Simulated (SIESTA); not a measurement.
# SIESTA run on HgS (F-43m, 2 atoms in the cell): self-consistent single point

Method of the run: SIESTA 5.4.2 with GGA PBE, numerical atomic orbitals DZP, PseudoDojo PBE standard norm-conserving potentials (rewritten from UPF to PSML).

Input as run:

```
# files in the folder: Hg.psml S.psml (PseudoDojo PBE standard)
SystemName  HgS
SystemLabel siesta

NumberOfAtoms                2
NumberOfSpecies              2
%block ChemicalSpeciesLabel
  1 80 Hg
  2 16 S
%endblock ChemicalSpeciesLabel
LatticeConstant              4.194280 Ang
%block LatticeVectors
     0.000000000    0.707106822    0.707106822
     0.707106822    0.000000000    0.707106822
     0.707106822    0.707106822    0.000000000
%endblock LatticeVectors
AtomicCoordinatesFormat      ScaledCartesian
%block AtomicCoordinatesAndAtomicSpecies
     0.000000000    0.000000000    0.000000000  1
     0.353553411    0.353553411    0.353553411  2
%endblock AtomicCoordinatesAndAtomicSpecies

XC.functional                GGA
XC.authors                   PBE
PAO.BasisSize                DZP
PAO.EnergyShift              0.005 Ry
MeshCutoff                   350 Ry
%block kgrid.MonkhorstPack
    8   0   0  0.0
    0   8   0  0.0
    0   0   8  0.0
%endblock kgrid.MonkhorstPack
OccupationFunction           FD
ElectronicTemperature        100.0 meV

MaxSCFIterations             150
SCF.Mixer.Method             Broyden
SCF.Mixer.Weight             0.25
SCF.Mixer.History            8
SCF.DM.Tolerance             1.0E-05
Diag.ParallelOverK           true
WriteForces                  true
```

The program printed (abridged):

```
reinit: Reading from file input.fdf

reinit: System Name: HgS
reinit: System Label: siesta

coor:   Atomic-coordinates input format  =     Cartesian coordinates
coor:                                          (in units of alat)

siesta: Atomic coordinates (Bohr) and species
siesta:      0.00000   0.00000   0.00000  1        1
siesta:      2.80228   2.80228   2.80228  2        2

siesta: System type = bulk

initatomlists: Number of atoms, orbitals, and projectors:      2    32    43

siesta: ******************** Simulation parameters ****************************
redata: Spin configuration                          = none
redata: Time-Reversal Symmetry                      = T
redata: Number of Atomic Species                    =        2
redata: Mesh Cutoff                                 =   350.0000 Ry
redata: Net charge of the system                    =     0.0000 |e|
redata: Min. number of SCF Iter                     =        0
redata: Max. number of SCF Iter                     =      150
redata: SCF convergence failure will abort job
redata: SCF mix quantity                            = Hamiltonian
redata: Mix DM or H after convergence               =   F
redata: Recompute H after scf cycle                 =   F
redata: Mix DM in first SCF step                    =   T
redata: No kicks to SCF
redata: DM Mixing Weight for Kicks                  =     0.5000
redata: Require Harris convergence for SCF          =   F
redata: Harris energy tolerance for SCF             =     0.000100 eV
redata: Require DM convergence for SCF              =   T
redata: DM tolerance for SCF                        =     0.000010
redata: Require EDM convergence for SCF             =   F
redata: EDM tolerance for SCF                       =     0.001000 eV
redata: Require H convergence for SCF               =   T
redata: Hamiltonian tolerance for SCF               =     0.001000 eV
redata: Require (free) Energy convergence for SCF   =   F
redata: (free) Energy tolerance for SCF             =     0.000100 eV
redata: Using DFT-D3 dispersion                     =   F
redata: Using Saved Data (generic)                  =   F
redata: Method of Calculation                       = Diagonalization
redata: Electronic Temperature                      =  1160.4518 K
redata: Number of TDED substeps                     =        3
redata: Dynamics option                             = Single-point calculation
redata: Save all siesta data in one NC              =   F
redata: ***********************************************************************

%block SCF.Mixers
  Broyden
%endblock SCF.Mixers

%block SCF.Mixer.Broyden
  # Mixing method
  method broyden

  # Mixing options
  weight 0.2500
  weight.linear 0.2500
  weight.prime 0.2500
  history 8
%endblock SCF.Mixer.Broyden

DM_history_depth set to one: no extrapolation allowed by default for geometry relaxation
Size of DM history Fstack: 1
Total number of electrons:    26.000000
Total ionic charge:    26.000000

* ProcessorY, Blocksize:    1  33

* Orbital distribution balance (max,min):    32    32

k-point displ. along   1 input, could be:     0.00    0.50
k-point displ. along   2 input, could be:     0.00    0.50
k-point displ. along   3 input, could be:     0.00    0.50
 Kpoints in:          320 . Kpoints trimmed:          296

siesta: k-grid: Number of k-points = 296
siesta: k-points from Monkhorst-Pack grid
siesta: k-cutoff (effective) =    16.777 Ang
siesta: k-point supercell and displacements
siesta: k-grid:     8     0     0      0.000
siesta: k-grid:     0     8     0      0.000
siesta: k-grid:     0     0     8      0.000

diag: Algorithm                                     = D&C
diag: Parallel over k                               =   F
diag: Use parallel 2D distribution                  =   F
diag: Parallel block-size                           = 33
diag: Parallel distribution                         =     1 x     1
diag: Used triangular part                          = Lower
diag: Absolute tolerance                            =  0.100E-15
diag: Orthogonalization factor                      =  0.100E-05
diag: Memory factor                                 =  1.0000

superc: Internal auxiliary supercell:     3 x     3 x     3  =      27
superc: Number of atoms, orbitals, and projectors:     54    864   1161

                        Single-point calculation

superc: Internal auxiliary supercell:     3 x     3 x     3  =      27
superc: Number of atoms, orbitals, and projectors:     54    864   1161

outcell: Unit cell vectors (Ang):
        0.000000    2.965804    2.965804
        2.965804    0.000000    2.965804
        2.965804    2.965804    0.000000

outcell: Cell vector modules (Ang)   :    4.194280    4.194280    4.194280
outcell: Cell angles (23,13,12) (deg):     60.0000     60.0000     60.0000
outcell: Cell volume (Ang**3)        :     52.1744
new_DM -- step:     1
Initializing Density Matrix...

Attempting to read DM from file... Failed...
DM filled with atomic data:

InitMesh: MESH = 40 x 40 x 40 = 64000
InitMesh: Mesh cutoff (required, used) =   350.000   377.049 Ry

stepf: Fermi-Dirac step function

        iscf     Eharris(eV)        E_KS(eV)     FreeEng(eV)     dDmax    Ef(eV) dHmax(eV)
   scf:    1    -4782.691147    -4810.207315    -4810.222790  1.048070 -0.367531 31.860595
   scf:    2    -4843.045564    -4830.558931    -4830.560633  0.832871 -2.203442  9.063643
   scf:    3    -4832.510929    -4831.806825    -4831.808582  0.343027 -2.533085  2.031043
   scf:    4    -4831.547221    -4831.749251    -4831.751039  0.190189 -3.050403  2.588833
   scf:    5    -4831.915099    -4831.852681    -4831.854443  0.102341 -2.932503  0.402620
   scf:    6    -4831.857736    -4831.855926    -4831.857688  0.019610 -2.914505  0.033343
   [... 5 lines left out ...]
   scf:   12    -4831.856000    -4831.856000    -4831.857764  0.000030 -2.928536  0.000095
   scf:   13    -4831.856000    -4831.856000    -4831.857764  0.000027 -2.928551  0.000072
   scf:   14    -4831.856000    -4831.856000    -4831.857764  0.000017 -2.928560  0.000054
   scf:   15    -4831.856000    -4831.856000    -4831.857764  0.000012 -2.928566  0.000041
   scf:   16    -4831.856000    -4831.856000    -4831.857764  0.000009 -2.928570  0.000030

SCF Convergence by DM+H criterion
max |DM_out - DM_in|         :     0.0000087268
max |H_out - H_in|      (eV) :     0.0000302808
SCF cycle converged after 16 iterations

Using DM_out to compute the final energy and forces

siesta: E_KS(eV) =            -4831.8560

siesta: E_KS - E_eggbox =     -4831.8560

siesta: Atomic forces (eV/Ang):
     1    0.000022    0.000022    0.000022
     2   -0.000022   -0.000022   -0.000022
   Tot   -0.000000   -0.000000   -0.000000
   Max    0.000022
   Res    0.000022    sqrt( Sum f_i^2 / 3N )
   Max    0.000022    constrained

Stress tensor Voigt[x,y,z,yz,xz,xy] (kbar):      -11.58      -11.58      -11.58       -0.03       -0.03       -0.03
(Free)E + p*V (eV/cell)    -4831.4807
Target enthalpy (eV/cell)    -4831.8578

siesta: Program's energy decomposition (eV):
siesta: Ebs     =      -793.860969
siesta: Eions   =      6514.456661
siesta: Ena     =       827.823053
siesta: Ekin    =      1405.098738
siesta: Enl     =       206.889635
siesta: Eso     =         0.000000
siesta: Edftu   =         0.000000
siesta: DEna    =        74.061905
siesta: DUscf   =         5.270581
siesta: DUext   =         0.000000
siesta: Ex      =      -786.564105
siesta: Ec      =       -49.979147
siesta: Exc     =      -836.543252
siesta: Eharris =     -4831.856000
siesta: Etot    =     -4831.856000
siesta: FreeEng =     -4831.857764

siesta: Stress tensor (static) (eV/Ang**3):
siesta:    -0.007227   -0.000021   -0.000021
siesta:    -0.000021   -0.007227   -0.000021
siesta:    -0.000021   -0.000021   -0.007227

siesta: Cell volume =         52.174385 Ang**3

siesta: Pressure (static):
siesta:                Solid            Molecule  Units
siesta:           0.00007871          0.00007872  Ry/Bohr**3
siesta:           0.00722725          0.00722788  eV/Ang**3
siesta:          11.57932844         11.58034077  kBar
```

The run converged in 16 iterations.

The starting cell comes from a database of computed structures (which also holds hypothetical and non-ambient phases and stackings), without a prior relaxation at this level. Its lattice was rescaled by a random factor within 2.5 % of one. Values carry the incompleteness of an atom-centred basis. The run gives no clean gap (levels at the Fermi energy touch, overlap or are partly filled at this smearing), which alone does not show that the compound is a metal.
